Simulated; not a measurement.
# Worked sum: energy change on adding O to slab B from O2 (gas)

Subject: the energy change on adding O to slab B from O2 (gas). Reaction: cell B + 1/2 O2 (gas) → cell A. The sign is products less reactants.

A: a slab of YN (rock salt, Fm-3m) cut along (100), 9 atoms, oblique cell of 3.47 × 4.91 Å (12.0 Å²), symmetry Pm within 0.02 Å, 8.4 Å thick under 17 Å of vacuum, in-plane vectors held at the crystal's; planes from bottom to top: YN × 4 | O, its two faces unlike (dipole correction applied); added, foreign or displaced atoms, above the top plane: O bound to 1 N at 1.48 Å; against B it holds O more, on a cell with two atoms a plane. Spin state of A with PBE: no moments.

B: a slab of YN (rock salt, Fm-3m) cut along (100), 8 atoms, oblique cell of 3.47 × 4.91 Å (12.0 Å²), symmetry P4/nmm within 0.02 Å, 7.2 Å thick under 16 Å of vacuum, in-plane vectors held at the crystal's; planes from bottom to top: YN × 4; all atoms within 0.5 Å of the crystal's sites, in a cell too small to show a reconstruction; spin state with PBE: run without spin.

Method: PAW, neutral cells at 0 K with nuclei at rest, on structures from PBE. The program runs with its default PAW set. Other levels take these structures. The lattices are those relaxed with PBE, so at other levels the solids can be strained, which adds to the spread. A dispersion term (D3(BJ), or D4 for r2SCAN) was computed beside these levels and is taken off wherever the name lacks it.

Total energies of the cells in eV, at zero smearing width. They compare only within one column; the weights balance every element.

```
cell                    atoms  weight           PBE          RPBE
----------------------  -----  ------  ------------  ------------
A: YN(100) slab with O      9      +1  -17509.59767  -17544.37790
B: YN(100) slab             8      −1  -16942.84466  -16975.88362
O2 (gas)                    2    −1/2   -1129.93688   -1133.88935
```

PBE: (-17509.59767) − (-16942.84466) − 1/2 × (-1129.93688) = -1.785 eV.

RPBE: (-17544.37790) − (-16975.88362) − 1/2 × (-1133.88935) = -1.550 eV.

What follows from the PBE value: Per mole of the reaction as written, -1.785 eV × 96.485 = -172.2 kJ.
